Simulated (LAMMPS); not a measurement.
One set-up with several potentials: 320 Si atoms arriving one at a time, 3 ps apart with 0.2 eV each, on 1229 Å² of the (111) face of Si (diamond structure) held at 840 K.

The levels:
- Si.edip: classical MD, pair style edip, file Si.edip (LAMMPS); Justo, Bazant, Kaxiras, Bulatov and Yip, Phys Rev B, 58, 2539 (1998)
- Si.sw: classical MD, pair style sw, file Si.sw (LAMMPS); Stillinger and Weber,  Phys Rev B, 31, 5262, (1985)
- Si.tersoff.mod: classical MD, pair style tersoff/mod, file Si.tersoff.mod (LAMMPS); Kumagai, Izumi, Hara and Sakai, Comp Mat Sci, 39, 457 (2007)
- Si.tersoff.modc: classical MD, pair style tersoff/mod/c, file Si.tersoff.modc (LAMMPS)
- SiCGe.tersoff-Si(D)-Ge: classical MD, pair style tersoff, file SiCGe.tersoff (SiCGe.tersoff-Si(D)-Ge) (LAMMPS); Tersoff, Phys Rev B, 39, 5566 (1989)
- SiC_1994.tersoff: classical MD, pair style tersoff, file SiC_1994.tersoff (LAMMPS); Tersoff, Phys Rev B, 49, 16349 (1994)
- SiC_Erhart-Albe.tersoff: classical MD, pair style tersoff, file SiC_Erhart-Albe.tersoff (LAMMPS); Erhart and Albe, Phys Rev B, 71, 035211 (2005)

```csv
potential,height,film,roughness,mean coordination inside the film
Si.edip,6.0 Å,partly crystalline,1.3 Å,4.06
Si.sw,5.7 Å,partly crystalline,1.0 Å,4.13
Si.tersoff.mod,5.9 Å,partly crystalline,0.94 Å,4.05
Si.tersoff.modc,5.7 Å,-,1.1 Å,-
SiCGe.tersoff-Si(D)-Ge,6.7 Å,disordered,2.3 Å,3.91
SiC_1994.tersoff,6.3 Å,disordered,1.8 Å,3.98
SiC_Erhart-Albe.tersoff,6.1 Å,disordered,1.2 Å,4.03
```

Caution: growth rates of MD are many orders above those of real deposition.
